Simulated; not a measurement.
**Hypothetical P6_3mc GeSe, carrier doping**

Start from GeSe (space group P6_3mc, No. 186; a hypothetical phase, not in the database extracts checked).

```cif
data_Ge2Se2
_chemical_formula_sum 'Ge2 Se2'
_space_group_name_H-M_alt 'P 1'
_space_group_IT_number 1
_cell_length_a 4.71033
_cell_length_b 4.71033
_cell_length_c 5.68498
_cell_angle_alpha 90.000
_cell_angle_beta 90.000
_cell_angle_gamma 120.000
loop_
_space_group_symop_operation_xyz
  'x, y, z'
loop_
_atom_site_label
_atom_site_type_symbol
_atom_site_fract_x
_atom_site_fract_y
_atom_site_fract_z
_atom_site_occupancy
Ge1 Ge 0.66667 0.33333 0.04157 1
Ge2 Ge 0.33333 0.66667 0.54157 1
Se1 Se 0.66667 0.33333 0.58363 1
Se2 Se 0.33333 0.66667 0.08363 1
```

Carriers are added at fixed cell with a uniform background, and the atoms are relaxed at each density. At 1 and 5 × 10^21 cm⁻³ the crystal stays P6_3mc; at 7 and 10 × 10^21 cm⁻³ it relaxes to the non-polar P6_3/mmc structure, so the bands themselves change along the series; the Fermi–Dirac width is that of 300 K.

Method: PBEsol, PAW, cutoff 420 eV, no spin-orbit coupling.

Notes on the quantities. Fermi level from band edge: Fermi level relative to the doped band's edge (positive inside the band; to 0.05 eV).

```json
[
 {"electron density (10^21 cm⁻³)": "1", "Fermi level from band edge (eV)": "0.10"},
 {"electron density (10^21 cm⁻³)": "5", "Fermi level from band edge (eV)": "?"},
 {"electron density (10^21 cm⁻³)": "7", "Fermi level from band edge (eV)": "0.30"},
 {"electron density (10^21 cm⁻³)": "10", "Fermi level from band edge (eV)": "0.50"}
]
```

### Question
Fit E_F = C n^s, fitted as a line in log–log form (a parabolic band gives s = 2/3) to the rows shown and predict the withheld row.

### Answer
Least squares on the printed values gives C = 0.10 eV, s = 0.65 (largest residual 0.06 eV); this predicts 0.28 eV, and the run gives 0.30 eV. The closeness doesn't show a parabolic band: the fit joins rows of two structures, so C and s describe no single band.

Carriers are added with a uniform compensating background; total energy and stress of such cells depend on the potential's zero and are not compared; many-body gap narrowing is missing at this level. Stability against distortions was not tested.
